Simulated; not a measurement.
What uniaxial strain ε_zz = +4.03 % does to HfO2

Consider HfO2 in the fluorite structure (space group Fm-3m, No. 225; a = 5.098 Å). Axes: x, y, z lie along the cube axes.

Perturbation: the cell is stretched by 4.03 % along z with no lateral relaxation; the atoms relax in the strained cell.

Level of theory: Kohn–Sham DFT with the PBE functional, run with PAW and 420 eV plane waves, no spin-orbit coupling, earlier PAW set. k-mesh 11×11×11 (Γ-centred); smearing 0.05 eV (Fermi–Dirac).

```csv
quantity,base,changed,shift
volume per atom,11.04 Å³,11.49 Å³,+0.445 Å³
space group,Fm-3m (No. 225),I4/mmm (No. 139),–
shortest interatomic distance,2.208 Å,2.238 Å,+0.030 Å
energy relative to the base (free energy F),0 meV/atom,+29 meV/atom,+29 meV/atom
"pressure (mean of the normal stresses, compression positive)",0.00 GPa,-8.89 GPa,-8.89 GPa
band gap,3.75 eV,3.33 eV,-0.414 eV
gap character,–,"indirect, X → Γ",–
smallest direct gap,3.75 eV,3.44 eV,-0.31 eV
electron mass,"1.2 mₑ along k, 0.74 mₑ across (at X)","0.40 mₑ along z, 1.2 mₑ across (at Γ)",–
"stress (xx, yy, zz, yz, xz, xy; compression positive)",–,"(-3.20, -3.20, -20.26, 0.00, 0.00, 0.00) GPa",–
```

Final structure:

```yaml
crystal:
  lattice:
    - [0.00000, 2.54906, 2.65179]
    - [2.54906, 0.00000, 2.65179]
    - [2.54906, 2.54906, 0.00000]
  atoms:
    - { symbol: Hf, position: [0.00000, 0.00000, 0.00000] }
    - { symbol: O, position: [0.25000, 0.25000, 0.25000] }
    - { symbol: O, position: [0.75000, 0.75000, 0.75000] }
```

Spin-orbit coupling, missing from the scalar runs, can matter with Hf. Masses are band curvatures over ±0.01 Å⁻¹ around the edge. Along k means along the line from Γ to the band edge. No phonon test of stability was made. This is not the structure that HfO2 has at room temperature and ambient pressure. k-point labels follow each cell's own Brillouin zone.
